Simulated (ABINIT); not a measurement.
# Short convergence ladders for a (111) slab of Sr (cut from a parent of space group no. 225; 2 atoms in the cell)

```
CELL_PARAMETERS angstrom
      4.28631     0.00000     0.00000
      2.14316     3.71205     0.00000
      0.00000     0.00000    17.49971
ATOMIC_POSITIONS crystal
  Sr 0.00000 0.00000 0.40001
  Sr 0.33333 0.33333 0.59999
```

Base method: PBE, PAW (JTH v2.0 PBE PAW) (plane waves; ABINIT 10.0.3).

Base settings: pseudos = [Sr.GGA_PBE-JTH.xml]; ecut = 544 eV; pawecutdg = 1088 eV; pawxcdev = 0; ixc = 11; occopt = 3; tsmear = 0.00367493 Ha; ngkpt = 4 4 1; nshiftk = 1; shiftk = 0 0 0.

The count of work is k-points × plane waves × bands × iterations; it is no time. Core times come from one kind of shared machine, to one figure; runs under 30 s give none.

**The vacuum**

The mesh stays at the base's, so the ladder's end is converged at best in this setting alone.

Only quantities that move along the ladder and can be compared are tabulated.

```csv
vacuum between outermost atoms (Å),free energy less the last step's (meV/atom),largest difference of a force vector from the last step's (eV/Å),count of work / last,core time / last (rough)
3.0,-179.58,0.219,0.058,–
4.0,-176.82,0.267,0.075,–
5.0,-119.10,0.288,0.085,–
6.0,-55.52,0.192,0.11,–
7.0,-16.84,0.093,0.15,–
8.0,-4.19,0.039,0.17,–
10.0,-1.50,0.013,0.22,0.3
14.0,0.02,0.008,0.37,0.4
20.0,0.11,0.007,0.59,0.8
30.0,0.00,0.000,1.0,1
```

Smallest vacuum between outermost atoms (Å) that holds the free energy within 5 meV/atom of the last step, with all finer ones: 8.0, at 0.17 of the last step's count of work; the step before is off by 17 meV/atom.

**The k-point mesh**

Only quantities that move along the ladder and can be compared are tabulated.

| ngkpt | free energy less the last step's (meV/atom) | largest difference of a force vector from the last step's (eV/Å) | count of work / last | core time / last (rough) |
|---|---|---|---|---|
| 2 2 1 | 64.90 | 0.326 | 0.017 | – |
| 3 3 1 | 25.08 | 0.067 | 0.054 | 0.1 |
| 4 4 1 | 14.13 | 0.057 | 0.068 | 0.1 |
| 5 5 1 | -5.79 | 0.035 | 0.085 | 0.1 |
| 6 6 1 | 10.14 | 0.001 | 0.12 | 0.2 |
| 7 7 1 | -6.42 | 0.018 | 0.14 | 0.3 |
| 8 8 1 | 1.96 | 0.016 | 0.18 | 0.3 |
| 9 9 1 | 0.34 | 0.005 | 0.21 | 0.3 |
| 12 12 1 | 0.46 | 0.001 | 0.32 | 0.4 |
| 17 17 1 | -0.01 | 0.000 | 0.59 | 1 |
| 23 23 1 | 0.00 | 0.000 | 1.0 | 1 |

Coarsest ngkpt that holds the free energy within 0.5 meV/atom of the last step, with all finer ones: 9 9 1, at 0.21 of the last step's count of work and about 0.3 of the last step's time; the step before is off by 2.0 meV/atom.

Coarsest ngkpt that holds the forces within 0.01 eV/Å of the last step, with all finer ones: 9 9 1, at 0.21 of the last step's count of work and about 0.3 of the last step's time; the step before is off by 0.016 eV/Å.

**The plane-wave cutoff**

Moved along: pawecutdg.

The mesh stays at the base's, so the ladder's end is converged at best in this setting alone.

Only quantities that move along the ladder and can be compared are tabulated.

| ecut | free energy less the last step's (meV/atom) | largest difference of a force vector from the last step's (eV/Å) | count of work / last | core time / last (rough) |
|---|---|---|---|---|
| 272 eV | 62.86 | 0.005 | 0.11 | – |
| 327 eV | 31.50 | 0.008 | 0.14 | – |
| 381 eV | 8.33 | 0.006 | 0.19 | – |
| 463 eV | 1.93 | 0.000 | 0.25 | – |
| 544 eV | 2.76 | 0.003 | 0.34 | 0.5 |
| 653 eV | -0.13 | 0.001 | 0.47 | 1.0 |
| 816 eV | -0.09 | 0.000 | 0.65 | 0.9 |
| 1088 eV | 0.00 | 0.000 | 1.0 | 1 |

Coarsest ecut that holds the free energy within 1 meV/atom of the last step, with all finer ones: 653 eV; the step before is off by 2.8 meV/atom.

On the base run: the starting cell has typed, rounded lattice constants, without a prior relaxation at this level. The slab is cut from that crystal, and its faces are unrelaxed. Its lattice was rescaled by up to half a per cent. Without a gap this mesh is coarse (it stands for a supercell whose shortest in-plane vector is 17 Å).

Left out of this page: 1 run of the series outside the window shown, repeating another row's setting, or not comparable.
